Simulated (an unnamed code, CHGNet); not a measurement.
## CoGe (C2/m, No. 12, 8 atoms in the cell; start mp-21237): volume per atom by level of theory

No measured value is used here.

| level (code) | value (Å³/atom) |
|---|---|
| CHGNet 0.3.0 | 13.44 |
| LDA (unnamed code) | (withheld) |
| PBE (unnamed code) | (withheld) |
| PBEsol (unnamed code) | 12.82 |
| PBE-D3(BJ) (unnamed code) | 12.93 |
| PBE-D4 (unnamed code) | 12.95 |
| r²SCAN (unnamed code) | 12.96 |
| r²SCAN-D4 (unnamed code) | 12.83 |
| r²SCAN+rVV10 (unnamed code) | 12.84 |

### Question
Fill in the missing entries.

### Answer

- LDA (unnamed code), value (Å³/atom): 12.48
- PBE (unnamed code), value (Å³/atom): 13.39

The crystal itself was run without spin with LDA, PBE, PBEsol, PBE-D3(BJ), PBE-D4, r²SCAN, r²SCAN-D4, r²SCAN+rVV10; a magnetic state was not tried in these runs. CHGNet 0.3.0, LDA, PBE, PBEsol, PBE-D3(BJ), PBE-D4, r²SCAN, r²SCAN-D4, r²SCAN+rVV10: the relaxation could not lower the start's symmetry, so the cell can be a saddle point above a distorted one. The unnamed code's density-functional and Hartree–Fock values are scalar-relativistic unless marked +SOC, with PAW data made under PBE.

Machine-learned potentials (CHGNet 0.3.0) are trained on DFT data: a solid inside that data is no test of them.

A start named mp-… is a Materials Project structure, which need not be a measured phase.
